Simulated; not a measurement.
System: interstitial H in silicon strained by +1.5 % along x and y, z held (charge state +1). The step: several atoms move together, H the farthest; the atom moves 1.97 Å along (-0.26, 0.00, -0.24) of the unit cell; the moving atom starts with neighbours 2 Si at 1.61 Å and ends with 2 Si at 1.61 Å. DFT values are from the program (plane-wave PAW, 420 eV unless said) in a cell of 64 host sites, spin-restricted, static, with no finite-size correction. The charge state is imposed; whether it is stable for some Fermi level was not computed. Sites that were not tried may lie lower. For the PBE band: the saddle point's order was not checked, and it lies on a symmetry element of the cell, where a band can be held.

| Level | Forward barrier (eV) | Cost of the band or of the saddle's single point |
|---|---|---|
| CHGNet universal potential (has no charge state), its own band | 0.64 | - |
| PBE, a 2×2×2 k-point mesh shifted by half a step, band relaxed | 0.51 | roughly 50 core-minutes |
| PBE, a 3×3×3 k-point mesh shifted by half a step, same geometries | 0.51 | very roughly 6 core-minutes |

The program is a first-principles code.
